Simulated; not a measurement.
# Li2Se: pressure series

Start from Li$_{2}$Se in the anti-fluorite structure (space group Fm-3m, No. 225; a = 5.945 Å).

Cell and atoms are relaxed at each pressure.

Method: PBEsol, PAW, 420 eV (scalar-relativistic without spin-orbit coupling).

| pressure (GPa) | volume per atom (Å³/atom) |
|---|---|
| -2 | 18.671 |
| -1 | 18.043 |
| 0 | 17.508 |
| 0.3 | 17.363 |
| 0.7 | ? |
| 1.5 | 16.830 |
| 3 | 16.259 |
| 7.5 | 14.959 |
| 10 | 14.406 |

Question: Fit the third-order Birch–Murnaghan form P(V) = (3B₀/2)[(V₀/V)^(7/3) − (V₀/V)^(5/3)]·[1 + (3/4)(B₀′ − 4)((V₀/V)^(2/3) − 1)] (squares taken in P) to the rows shown and predict the withheld row.

Answer: Least squares on the printed values gives V₀ = 17.508 Å³/atom, B₀ = 35.2 GPa, B₀′ = 3.9; this predicts 17.175 Å³/atom, and the run gives 17.177 Å³/atom, 0.002 higher.

Load acts through the strain it causes; cell and atoms are relaxed under it. Whether these cells are dynamically stable was not tested. No other phases were tried under pressure.
